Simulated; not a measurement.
Consider a 16-atom cell of (Si,Sn) built on the sites of the diamond structure and then pre-relaxed with a learned potential, which distorted it strongly, site fractions Si 0.250, Sn 0.750, short-range order 0.00 in the first shell of the mixed sites (0 is random, a negative value favours unlike neighbours), space group Cm at the end. Its start:

```xyz
16
Lattice="0.5728 5.9340 5.7613 5.9340 0.5728 5.7613 7.2764 7.2764 -0.8088" Properties=species:S:1:pos:R:3 pbc="T T T"
Sn     0.6486     0.6486     0.5521
Si     3.9287     3.9287    -0.5755
Sn     2.4082    -0.2864     3.0269
Sn     6.4617     4.0848     2.7581
Sn    -0.2864     2.4082     3.0268
Sn     4.0848     6.4617     2.7581
Sn     2.6499     2.6499     6.0554
Sn     6.9361     6.9361     5.7307
Sn     2.8071     2.8071     1.4866
Sn     5.7456     5.7456     0.0343
Sn     4.6722     1.6704     3.7881
Si     8.2429     5.6143     3.9000
Sn     1.6704     4.6722     3.7881
Si     5.6143     8.2429     3.9000
Sn     4.7832     4.7832     6.3643
Si     8.5482     8.5482     6.9748
```

Values marked by level come from PBE (plane waves to 420 eV, PAW); HSE06 (plane waves to 420 eV, PAW). Geometries and values that name no level are of the first. No spin–orbit coupling. Its k-point mesh 4×4×4, Fermi–Dirac width 0.01 eV. HSE06 ran on meshes of its own (3×3×3); its edges and gaps are taken over the mesh and over extra points off it, mostly where PBE has its edges.

### Question
From this distorted start, PBE relaxes the cell to a structure that is no longer diamond. Predict that structure's volume, bond lengths and gap.

### Answer
| Item | Value |
|---|---|
| volume per atom | 29.93 Å³ |
| Sn–Sn bonds | 3.109 Å on average, from 2.796 to 3.373 (28) |
| Si–Sn bonds | 2.681 Å on average, from 2.623 to 2.829 (12) |
| Si–Si bonds | 2.441 Å on average, from 2.441 to 2.441 (2) |
| check of the structure type | not passed: over a tenth of the atoms count other neighbours than the ideal type within 1.2 times their shortest bond (scaled by covalent radii), so no mixing enthalpy is given |
| PBE gap over the mesh and listed points off it | closed or nearly so |
| HSE06 gap (3×3×3 mesh) | closed |
